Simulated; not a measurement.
We consider Fe2P (P-62m, No. 189), described by r²SCAN-D4 (PAW).

Numerical settings: plane-wave cutoff 560 eV, 12×12×16 k mesh (along the axes of the cell as run), Fermi–Dirac smearing 0.05 eV, spin-polarised with parallel moments, scalar-relativistic PAW data made under PBE.

Equation-of-state points:

```
V (Å³/atom)  E − E_lowest (meV/atom)
-----------  -----------------------
10.424                         13.63
10.641                          3.27
10.858                          0.00
11.075                          3.00
11.292                         11.54
```

Task: What bulk modulus B0 and pressure derivative B′ does a third-order Birch–Murnaghan fit give?

Result: V0 = 10.858 Å³/atom, B0 = 231 GPa, B′ = 5.2 (fit to the energies at full precision).

Shape and atoms are relaxed at each volume.

Note: the magnetic order was assumed, not searched for or taken from measurement; the bulk modulus comes from volumes at which shape and atoms were relaxed.

Computed values are for the static lattice.
